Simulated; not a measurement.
The parent structure is ZnSe in the zinc blende structure (space group F-43m, No. 216).

```yaml
crystal:
  lattice:
    - [0.00000, 2.86650, 2.86650]
    - [2.86650, 0.00000, 2.86650]
    - [2.86650, 2.86650, 0.00000]
  atoms:
    - { symbol: Zn, position: [0.00000, 0.00000, 0.00000] }
    - { symbol: Se, position: [0.25000, 0.25000, 0.25000] }
```

Cartesian axes are those of the cell as printed.

Method: PBE (plane waves to 420 eV, PAW, no spin-orbit coupling).

Base values:

```
Item                                 Value
---------------------  -------------------
Valence-band top at Γ  0.00, 0.00, 0.00 eV
Band gap                           1.15 eV
Electron mass              0.090 mₑ (at Γ)
```

It is then changed as follows: the cell is stretched by 1.50 % along z with no lateral relaxation, atoms relaxed at fixed cell.

**Question.** What does the calculation give for the valence-band top at Γ, band gap, energy relative to the base and electron mass after the change?

**Answer.** The valence-band top at Γ (three highest levels, from the VBM) changes from 0.00, 0.00, 0.00 eV to 0.00, 0.00, -0.05 eV; the band gap drops by 0.076 eV to 1.08 eV; the energy increases by 1.3 meV/atom; the electron mass goes from 0.090 mₑ (at Γ) to 0.086 mₑ (at Γ).

The cells carry an imposed strain or load. Masses are band curvatures over ±0.01 Å⁻¹ around the edge. Stability against distortions was not tested.

The program is a quantum-chemistry and plane-wave code.
